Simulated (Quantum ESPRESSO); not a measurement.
## Convergence series on Ta5Sb4 (I4/m, 9 atoms in the cell)

```
CELL_PARAMETERS angstrom
     -5.11785     5.11785     1.77125
      5.11785    -5.11785     1.77125
      5.11785     5.11785    -1.77125
ATOMIC_POSITIONS crystal
  Ta 0.00000 0.00000 0.00000
  Ta 0.31212 0.37078 0.68290
  Ta 0.37078 0.68788 0.05866
  Ta 0.68788 0.62922 0.31710
  Ta 0.62922 0.31212 0.94134
  Sb 0.05161 0.29588 0.34749
  Sb 0.29588 0.94839 0.24427
  Sb 0.94839 0.70412 0.65251
  Sb 0.70412 0.05161 0.75573
```

Method: PBEsol, GBRV 1.5 ultrasoft (PBESOL) pseudopotentials (plane waves; Quantum ESPRESSO).

The starting cell comes from a database of published, mostly measured structures (it also holds non-ambient and calculated ones), without a prior relaxation at this level. Spin polarisation is off.

Held fixed: occupations = smearing; smearing = fermi-dirac; degauss = 0.0073499 Ry; potentials = {Ta: ta_pbesol_v1.uspp.F.UPF, Sb: sb_pbesol_v1.4.uspp.F.UPF}; K_POINTS = automatic 7 7 7 0 0 0; conv_thr = 1e-09 Ry; mixing_beta = 0.5. Moved along with it: ecutrho.

ΔF is the free energy per atom less that of the last row (52 Ry).

The series runs over ecutwfc = 16 Ry; 20 Ry; 24 Ry; 28 Ry; 32 Ry; 36 Ry; 40 Ry; 46 Ry; 52 Ry.

Task: From which setting on does the pressure stay within 0.5 GPa of the last one?

Result: From ecutwfc = 46 Ry on; the one before it is off by 0.81 GPa. Only the last setting checks this, so the series should go further.

Task: From which setting on does the largest force stay within 0.02 eV/Å of the last one?

Result: From ecutwfc = 28 Ry on; the one before it is off by 0.027 eV/Å. The value it settles on is 0.182 eV/Å at this level of theory and with the other settings as held.

```csv
ecutwfc,ΔF (meV/atom),pressure (GPa),largest force (eV/Å),plane waves,iterations
16 Ry,33989.3,-919.63,0.355,1376,13
20 Ry,9045.7,-317.67,0.291,1924,12
24 Ry,2280.9,-101.46,0.156,2502,13
28 Ry,537.0,-29.16,0.177,3158,13
32 Ry,134.8,-7.36,0.180,3849,13
36 Ry,52.7,-2.24,0.177,4623,13
40 Ry,28.4,-1.50,0.182,5386,13
46 Ry,7.7,-1.13,0.183,6619,13
52 Ry,0.00,-0.69,0.182,7955,13
```
